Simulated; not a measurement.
# WS2, response to strain

The reference is WS2 in the 2H-MoS2 type structure (space group P6_3/mmc, No. 194; layered, stacked along the Cartesian z axis).

```xyz
6
Lattice="3.1543 0.0000 0.0000 -1.5771 2.7317 0.0000 0.0000 0.0000 12.1409" Properties=species:S:1:pos:R:3 pbc="T T T"
W      0.0000     1.8211     3.0352
W      1.5771     0.9106     9.1056
S      0.0000     1.8211     7.5310
S      1.5771     0.9106     1.4605
S      1.5771     0.9106     4.6099
S      0.0000     1.8211    10.6803
```

Cartesian axes are those of the cell as printed.

Strains are applied to the cell and any free atomic positions relax; under stress the whole cell relaxes.

Levels (PAW, earlier PAW set): PBE-D3(BJ) (420 eV, spin-orbit coupling left out); PBEsol-D3(BJ) (420 eV, no SOC).

The base cell above is that of PBE-D3(BJ); each level relaxes its own structures.

| case | band gap, PBE-D3(BJ) | band gap, PBEsol-D3(BJ) |
|---|---|---|
| isotropic strain +1.04 % | 0.94 eV | 0.74 eV |
| uniaxial strain ε_xx = +0.34 % | 0.89 eV | 0.66 eV |
| uniaxial strain ε_xx = +1.05 % | 0.89 eV | ? |
| tensor shear ε_xz = +0.73 % | 0.89 eV | 0.66 eV |
| uniaxial stress, 5 GPa compression along x | 0.89 eV | ? |
| uniaxial stress, 2 GPa compression along x | 0.89 eV | ? |
| tensor shear ε_yz = −0.90 % | 0.89 eV | ? |
| tensor shear ε_yz = +2.16 % | 0.88 eV | 0.64 eV |

Q: Some entries are withheld; estimate them.

A: 
- uniaxial strain ε_xx = +1.05 %, band gap, PBEsol-D3(BJ): 0.67 eV
- uniaxial stress, 5 GPa compression along x, band gap, PBEsol-D3(BJ): 0.64 eV
- uniaxial stress, 2 GPa compression along x, band gap, PBEsol-D3(BJ): 0.65 eV
- tensor shear ε_yz = −0.90 %, band gap, PBEsol-D3(BJ): 0.65 eV

PBE-D3(BJ) lies above PBEsol-D3(BJ) in every row, by roughly 0.20 eV to 0.25 eV. Near ties aside, they put the cases in the same order.

With W present, leaving out spin-orbit coupling can change the band edges. Stability under load was not tested beyond the relaxation.
